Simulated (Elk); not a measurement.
## Several settings converged on GaP (R3m, 2 atoms in the cell)

```
CELL_PARAMETERS angstrom
      0.00000     2.73318     2.73318
      2.73318     0.00000     2.73318
      2.73318     2.73318     0.00000
ATOMIC_POSITIONS crystal
  Ga 0.00528 0.00528 0.00528
  P  0.25000 0.25000 0.25000
```

Base method: PBE, all-electron FP-LAPW, Elk's shipped species files, APW+lo basis with extra local orbitals (Elk 10.2.4).

Base settings: xctype = 20; rgkmax = 7.5; stype = 3; swidth = 0.000734986 Ha; ngridk = 4 4 4; tforce = true; gmaxvr = 18 1/bohr; lmaxapw = 10; lmaxo = 8; nxlo = 2.

**The k-point mesh**

Only quantities that move along the ladder and can be compared are tabulated.

| ngridk | free energy less the last step's (meV/atom) | largest difference of a force vector from the last step's (eV/Å) |
|---|---|---|
| 2 2 2 | 1106.61 | 0.052 |
| 4 4 4 | 68.89 | 0.008 |
| 5 5 5 | 20.81 | 0.003 |
| 6 6 6 | 6.27 | 0.001 |
| 8 8 8 | 0.00 | 0.000 |

Coarsest ngridk that holds the free energy within 5 meV/atom: not settled: the last two steps still differ by 6.3 meV/atom, over half the tolerance, so the ladder does not show it.

Coarsest ngridk that holds the forces within 0.02 eV/Å of the last step, with all finer ones: 4 4 4; the step before is off by 0.052 eV/Å.

**Shifted k-point meshes**

In this ladder: vkloff = 0.5 0.5 0.5.

Only quantities that move along the ladder and can be compared are tabulated.

```tsv
ngridk	free energy less the last step's (meV/atom)	largest difference of a force vector from the last step's (eV/Å)
2 2 2	52.13	0.533
4 4 4	0.31	0.023
6 6 6	-0.28	0.000
8 8 8	0.00	0.000
```

Coarsest ngridk that holds the forces within 0.005 eV/Å of the last step, with all finer ones: 6 6 6; the step before is off by 0.023 eV/Å.

Coarsest ngridk that holds the free energy within 1 meV/atom of the last step, with all finer ones: 4 4 4; the step before is off by 52 meV/atom.

On the base run: the starting cell has typed, rounded lattice constants, without a prior relaxation at this level. Its lattice was rescaled by up to half a per cent. One atom was moved a little off its site on purpose. Values depend on the basis (sphere radii, cutoffs, local orbitals), which need not be converged.
